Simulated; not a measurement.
Structure of amorphous Si14O34H2 on silicon (001) (periodic cell): The frame is taken from a snapshot of dynamics held at 300 K (mean kinetic temperature of the stretch 361 K), run with the CHGNet potential and a short-range wall. O atoms were pushed apart under 1.9 Å during the dynamics, to hinder bonds among them. The film was packed at a set density and make-up, and crystal atoms are held in the hot stages. The stretch lasted under a few ps.

```xyz
90
Lattice="7.7358 0.0000 0.0000 0.0000 7.7358 0.0000 0.0000 0.0000 26.8511" Properties=species:S:1:pos:R:3 pbc="T T T"
Si     0.3437     2.8984     0.8257
Si     0.0476     6.1381     0.4600
Si     3.3603     1.3384    26.4164
Si     3.9573     6.0061     0.2965
Si     2.2197     1.9267     1.6767
Si     1.9308     5.8120     1.5831
Si     5.6849     1.8523     1.8328
Si     5.7753     5.8471     1.6847
Si     1.9339     0.0000     3.0350
Si     1.9339     3.8679     3.0350
Si     5.8018     0.0000     3.0350
Si     5.8018     3.8679     3.0350
Si     0.0000     0.0000     4.4025
Si     0.0000     3.8679     4.4025
Si     3.8679     0.0000     4.4025
Si     3.8679     3.8679     4.4025
Si     0.0000     1.9339     5.7700
Si     0.0000     5.8018     5.7700
Si     3.8679     1.9339     5.7700
Si     3.8679     5.8018     5.7700
Si     1.9339     1.9339     7.1375
Si     1.9339     5.8018     7.1375
Si     5.8018     1.9339     7.1375
Si     5.8018     5.8018     7.1375
Si     1.9339     0.0000     8.5050
Si     1.9339     3.8679     8.5050
Si     5.8018     0.0000     8.5050
Si     5.8018     3.8679     8.5050
Si     0.0000     0.0000     9.8725
Si     0.0000     3.8679     9.8725
Si     3.8679     0.0000     9.8725
Si     3.8679     3.8679     9.8725
Si     7.6927     1.9153    11.2351
Si     7.6735     5.8279    11.1855
Si     3.8364     1.9292    11.2452
Si     3.8479     5.9439    11.1523
Si     1.9691     1.4335    12.5477
Si     1.8368     6.1854    12.2052
Si     5.6069     2.1736    12.6355
Si     5.7136     5.4849    12.5618
Si     2.0004     3.5657    22.7361
Si     7.3530     3.3753    24.7071
Si     0.6225     0.5691    24.9557
Si     5.5883     7.7292    14.8687
Si     6.8241     0.3201    17.7522
Si     4.2960     6.5606    18.6132
Si     1.0528     0.7267    21.9819
Si     3.3673     5.8833    16.0046
Si     6.9427     1.8361    19.6013
Si     2.2918     5.8450    20.5944
Si     0.7239     3.9712    18.4556
Si     0.3867     5.4446    15.8547
Si     4.3999     3.8474    24.8866
Si     2.2277     3.8233    14.3428
O      3.5953     4.5684    15.0194
O      7.6619     4.9765    17.3732
O      2.3838     2.3181    13.8423
O      4.1383     7.2176    15.4258
O      0.6616     3.8157    23.6136
O      3.3475     3.7224    23.5319
O      3.9693     5.1457    25.7001
O      4.3484     2.5152    25.8297
O      1.9326     7.5386    13.1071
O      3.3646     0.2753    18.3841
O      5.9114     4.0283    24.2993
O      1.9335     2.0576    22.2747
O      5.5657     3.7920    13.0147
O      0.1511     7.0539    25.8323
O      1.0043     3.8611    15.3236
O      7.5710     1.2374    21.0408
O      4.1109     5.4458    17.3787
O      1.1603     5.6307    19.3612
O      1.8164     4.7896    13.1168
O      7.0222     1.6995     0.7151
O      5.8548     6.9518    18.8061
O      3.7609     5.8810    20.0318
O      1.9312     7.2788    21.2825
O      3.9592     7.5844    26.4357
O      0.7407     0.0679    23.3973
O      6.0468     6.4761    13.8758
O      2.0715     1.2258    25.3363
O      5.5190     1.3938    14.1673
O      1.7944     6.3020    16.1257
O      7.6796     3.8347    26.2919
O      6.6828     0.0301    16.1346
O      7.2378     3.4288    19.5807
O      1.9321     4.5481    21.4680
O      7.2793     1.7597    24.7425
H      0.4962     6.3012    19.0224
H      3.9329     1.0507    18.5250
```

Level of theory: PBE, scalar-relativistic without spin-orbit coupling (plane waves to 420 eV, PAW). Sampling: a 2×2×1 Γ-centred mesh; Fermi-Dirac width 0.05 eV; no spin polarisation.

Q: What static pressure (without the ions' kinetic part) does the frame have on this sampling and cutoff?

A: 1.07 GPa

Q: Which atoms bear the largest forces, and how large is the r.m.s. force component?

A: O60 (4.03 eV/Å along [0.70, 0.18, 0.69]), O68 (3.07 eV/Å along [-0.15, -0.61, 0.78]), Si44 (3.04 eV/Å along [-0.19, -0.95, 0.25]), O69 (2.99 eV/Å along [-0.70, 0.39, 0.60]), Si45 (2.96 eV/Å along [0.36, -0.60, 0.72]), Si53 (2.87 eV/Å along [-0.37, -0.28, -0.89]), O82 (2.74 eV/Å along [0.07, 0.66, -0.74]), Si50 (2.57 eV/Å along [-0.81, 0.45, 0.36]). The r.m.s. component is 0.90 eV/Å.
